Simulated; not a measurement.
Start of a relaxation of (CdSe)3/(MgTe)1 wurtzite (10-10) superlattice on MgTe (MgTe held in this type, which need not be the stable form):

```xyz
16
Lattice="4.6087 0.0000 0.0000 0.0000 7.4996 0.0000 0.0000 0.0000 15.0139" Properties=species:S:1:pos:R:3 pbc="T T T"
Cd     0.0000     0.0000     0.0000
Se     0.0000     2.8199     0.0000
Cd     2.3043     3.7498     1.2248
Se     2.3043     6.5697     1.2248
Cd     2.3043     0.0000     3.6744
Se     2.3043     2.8199     3.6744
Cd     0.0000     3.7498     4.8992
Se     0.0000     6.5697     4.8992
Cd     0.0000     0.0000     7.3487
Se     0.0000     2.8199     7.3487
Cd     2.3043     3.7498     8.5735
Se     2.3043     6.5697     8.5735
Mg     2.3043     0.0000    11.1286
Te     2.3043     2.8199    11.1286
Mg     0.0000     3.7498    12.4589
Te     0.0000     6.5697    12.4589
```

Calculation: PBE (plane waves to 420 eV, PAW). Spin–orbit coupling is left out. Its k-point mesh 5×3×2, Fermi–Dirac width 0.01 eV.

Held fixed: cell quantities a, b, angles; free forces relaxed under 0.02 eV/Å.

**Question.** What does it relax into, and how much energy is released?

**Answer.** The energy falls by 0.264 eV, and the end has space group Pmn2_1, which the start had and the run cannot lower.

```xyz
16
Lattice="4.6087 0.0000 0.0000 0.0000 7.4996 0.0000 0.0000 0.0000 14.7687" Properties=species:S:1:pos:R:3 pbc="T T T"
Cd     0.0000     0.0731     0.0035
Se     0.0000     2.8185     0.0833
Cd     2.3043     3.8231     1.1985
Se     2.3043     6.5814     1.1182
Cd     2.3043     0.0742     3.6216
Se     2.3043     2.8376     3.7025
Cd     0.0000     3.8240     4.8119
Se     0.0000     6.5874     4.7310
Cd     0.0000     0.0733     7.2350
Se     0.0000     2.8316     7.3153
Cd     2.3043     3.8229     8.4300
Se     2.3043     6.5683     8.3502
Mg     2.3043    -0.1283    10.8165
Te     2.3043     2.6995    11.0581
Mg     0.0000     3.6215    12.3857
Te     0.0000     6.4493    12.1442
```
